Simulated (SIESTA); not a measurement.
A short convergence ladder for MoS₂ (R3m, 3 atoms in the cell)

```yaml
crystal:
  lattice:
    - [1.60011, 0.92382, 6.51451]
    - [-1.60011, 0.92382, 6.51451]
    - [0.00000, -1.84765, 6.51451]
  atoms:
    - { symbol: Mo, position: [0.99978, 0.99978, 0.99978] }
    - { symbol: S, position: [0.41294, 0.41294, 0.41294] }
    - { symbol: S, position: [0.25330, 0.25330, 0.25330] }
```

Base method: GGA PBE, numerical atomic orbitals DZP, PseudoDojo PBE standard norm-conserving potentials (rewritten from UPF to PSML) in SIESTA.

Base settings: XC.functional = GGA; XC.authors = PBE; potentials = PseudoDojo PBE standard; PAO.BasisSize = DZP; PAO.EnergyShift = 0.005 Ry; MeshCutoff = 400 Ry; kgrid.MonkhorstPack = 4 4 4; OccupationFunction = FD; ElectronicTemperature = 116.05 K; MaxSCFIterations = 150.

Core times come from one kind of shared machine, to one figure; runs under 30 s give none.

**The size of the supercell around a displaced atom**

On MoS2 (R3m, 6 atoms in the cell), and larger cells.

Steps: 2 x 1 x 1 supercell, one Mo atom moved by 0.02 angstrom along z; 2 x 2 x 1 supercell, one Mo atom moved by 0.02 angstrom along z; and so on, with the mesh thinned in proportion.

Only quantities that move along the ladder and can be compared are tabulated.

| atoms | largest change of a force by the displacement (eV/Å) | core time / last (rough) |
|---|---|---|
| 6 | 0.5465 | 0.3 |
| 12 | 0.5212 | 0.5 |
| 24 | 0.5220 | 1 |

Smallest size that holds the largest change of a force by the displacement within 0.005 eV/Å of the last step, with all finer ones: 12; the step before is off by 0.025 eV/Å.

On the base run: the starting cell comes from a database of computed structures (which also holds hypothetical and non-ambient phases and stackings), without a prior relaxation at this level. Its lattice was rescaled by up to half a per cent. Spin polarisation is off. Values carry the incompleteness of an atom-centred basis.

Geometry of the run shown, against that cell: 2 x 2 x 2 supercell, one Mo atom moved by 0.02 angstrom along z.
